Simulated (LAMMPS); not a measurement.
LAMMPS 22 Jul 2025, classical MD, Vashishta (SiO.1990.vashishta): SiO2, 3000 atoms.

```yaml
task: MD, nve
potential: Vashishta, SiO.1990.vashishta
copies_of_the_repeat_unit: 5×5×5
shape (slab and sphere leave vacuum in the box): bulk
neighbor_skin: 2 Å
neigh_modify: every 1 delay 0 check yes
newton: on (default)
atom_modify sort (bins of 2 Å where set): 1000 (default)
comm_style: brick (default)
box: 36.5 × 36.5 × 36.5 Å
start: generated ideal β-cristobalite lattice, warmed in an untimed run
```

All runs start from one configuration, warmed at this fixed volume for 1000 steps under a thermostat at 300 K. The run at the shortest step has a mean temperature of 312 K and a mean pressure of -5.7 GPa.

Each run covers about 2.0 ps at constant energy (mean temperature 312 K at the shortest step); σ is the standard deviation over the printed steps. One run each, on a shared machine, so no times are given.

Steps tried: 0.5 fs, 1 fs, 2 fs, 2.5 fs, 4 fs, 5 fs, 8 fs, 10 fs, 16 fs, 20 fs, 32 fs.

Choose the longest time step that keeps σ(total energy)/σ(kinetic energy) under 5 %.

2.5 fs. The run fails or blows up at 8 fs, 10 fs, 16 fs, 20 fs, 32 fs.

```json
[
 {"time step": "0.5 fs", "σ(E total)/σ(E kinetic)": "0.0011", "last minus first total energy (meV/atom)": "under 0.001", "mean temperature (K)": "312"},
 {"time step": "1 fs", "σ(E total)/σ(E kinetic)": "0.0044", "last minus first total energy (meV/atom)": "−0.0014", "mean temperature (K)": "311"},
 {"time step": "2 fs", "σ(E total)/σ(E kinetic)": "0.019", "last minus first total energy (meV/atom)": "+0.0019", "mean temperature (K)": "309"},
 {"time step": "2.5 fs", "σ(E total)/σ(E kinetic)": "0.029", "last minus first total energy (meV/atom)": "+0.019", "mean temperature (K)": "308"},
 {"time step": "4 fs", "σ(E total)/σ(E kinetic)": "0.076", "last minus first total energy (meV/atom)": "+0.22", "mean temperature (K)": "301"},
 {"time step": "5 fs", "σ(E total)/σ(E kinetic)": "0.31", "last minus first total energy (meV/atom)": "+1.2", "mean temperature (K)": "296"},
 {"time step": "8 fs", "σ(E total)/σ(E kinetic)": "stops: Lost atoms", "last minus first total energy (meV/atom)": "—", "mean temperature (K)": "—"},
 {"time step": "10 fs", "σ(E total)/σ(E kinetic)": "stops: Lost atoms", "last minus first total energy (meV/atom)": "—", "mean temperature (K)": "—"},
 {"time step": "16 fs", "σ(E total)/σ(E kinetic)": "stops: Lost atoms", "last minus first total energy (meV/atom)": "—", "mean temperature (K)": "—"},
 {"time step": "20 fs", "σ(E total)/σ(E kinetic)": "stops: Lost atoms", "last minus first total energy (meV/atom)": "—", "mean temperature (K)": "—"},
 {"time step": "32 fs", "σ(E total)/σ(E kinetic)": "stops: Lost atoms", "last minus first total energy (meV/atom)": "—", "mean temperature (K)": "—"}
]
```

The bar is a choice.
